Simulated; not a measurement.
Consider the energy change from cell B to cell A (1 W replaced by Fe, in a slab cell with one atom a plane). Reaction: cell B + Fe (bcc) → cell A + W (bcc). Negative: the products are lower in energy.

Cell A: a stack of composition Fe2W7 built on W (bcc, Im-3m) (100), with 7 atoms on that crystal's sites, 9 atoms, square cell of 3.18 Å (10.1 Å²), symmetry P4mm within 0.02 Å, 11.9 Å thick under 17 Å of vacuum, in-plane vectors held at the crystal's, which may strain the added film; planes from bottom to top: W × 7 | Fe × 2, its two faces unlike (dipole correction applied); spin state with PBE: parallel moments, net moment 4.5 μB a cell, k-point mesh 15×15×1.
```yaml
crystal:
  lattice:
    - [3.18384, 0.00000, 0.00000]
    - [0.00000, 3.18384, 0.00000]
    - [0.00000, 0.00000, 28.73534]
  atoms:
    - { symbol: W, position: [0.00000, 0.00000, 0.28677] }
    - { symbol: W, position: [0.50000, 0.50000, 0.33561] }
    - { symbol: W, position: [0.00000, 0.00000, 0.39278] }
    - { symbol: W, position: [0.50000, 0.50000, 0.44716] }
    - { symbol: W, position: [0.00000, 0.00000, 0.50301] }
    - { symbol: W, position: [0.50000, 0.50000, 0.55772] }
    - { symbol: W, position: [0.00000, 0.00000, 0.61343] }
    - { symbol: Fe, position: [0.50000, 0.50000, 0.66163] }
    - { symbol: Fe, position: [0.00000, 0.00000, 0.70189] }
```

Cell B: a slab of W (bcc, Im-3m) cut along (100), 9 atoms, square cell of 3.18 Å (10.1 Å²), symmetry P4mm within 0.02 Å, 12.2 Å thick under 17 Å of vacuum, in-plane vectors held at the crystal's; planes from bottom to top: W × 8 | Fe, its two faces unlike (dipole correction applied); added, foreign or displaced atoms, above the top plane: Fe bound to 5 W at 2.53–2.80 Å; spin state with PBE: ferromagnetic, net moment 1.3 μB a cell, k-point mesh 15×15×1. With one atom a plane, the cell can't hold the checkerboard antiferromagnetic order known for an Fe monolayer on W(100), which would lower cell B and shift the change uphill; the values here are for the ferromagnetic layer.
```xyz
9
Lattice="3.1838 0.0000 0.0000 0.0000 3.1838 0.0000 0.0000 0.0000 28.7353" Properties=species:S:1:pos:R:3 pbc="T T T"
W      0.0000     0.0000     8.1838
W      1.5919     1.5919     9.5936
W      0.0000     0.0000    11.2231
W      1.5919     1.5919    12.8058
W      0.0000     0.0000    14.3892
W      1.5919     1.5919    15.9920
W      0.0000     0.0000    17.5614
W      1.5919     1.5919    19.2032
Fe     0.0000     0.0000    20.3568
```

Reference: W (bcc, Im-3m), 1 atom in the cell, the relaxed perfect crystal repeated, atoms not moved again; spin state with PBE: run without spin, k-point mesh 15×15×29 on the run's own vectors.

Reference: Fe (bcc, Im-3m), 1 atom in the cell; spin state with PBE: net moment 2.2 μB a cell, k-point mesh 30×30×30 on the run's own vectors. Conventional cell: a = b = c = 2.832 Å, α = β = γ = 90.00°.

Plane-wave PAW calculations with the program, its PAW set soft_1, cutoff 420 eV. The structures are at rest with PBE, within the held lattices; other levels are single points on them. Neutral cells; Fermi-Dirac smearing of at most 0.10 eV in the solids, energies taken to zero width. The lattices are those relaxed with PBE or held as stated, so at other levels the solids can be strained, which adds to the spread. A dispersion term (D3(BJ), or D4 for r2SCAN) was computed beside these levels and is taken off wherever the name lacks it. Space groups of crystals are read within 0.01 Å. Nuclei at rest; no vibrational terms. No structure search was made; lower ones may exist. The runs are scalar-relativistic, without spin-orbit coupling. Spin states are those reached from the starting moments, not proven ground states. No correction for cell size. The state moves with the level: B has a net moment of 1.0 μB with LDA and 1.3 μB with PBE. Cell A has symmetry P4mm within 0.02 Å and got no random move, so less symmetric positions, which may lie lower, weren't tried. Cell B has symmetry P4mm within 0.02 Å and got no random move, so less symmetric positions, which may lie lower, weren't tried.

Levels: PBE, LDA, PBEsol, RPBE.

**Question.** Is the change downhill or uphill at each level?

**Answer.** too close to call: PBE (0.01); uphill: LDA (0.28), PBEsol (0.12); downhill: RPBE (-0.09) (values in eV; within 0.05 eV of zero counts as too close to call). The levels shown span 0.37 eV, from RPBE (-0.09) to LDA (0.28). They disagree on the sign.
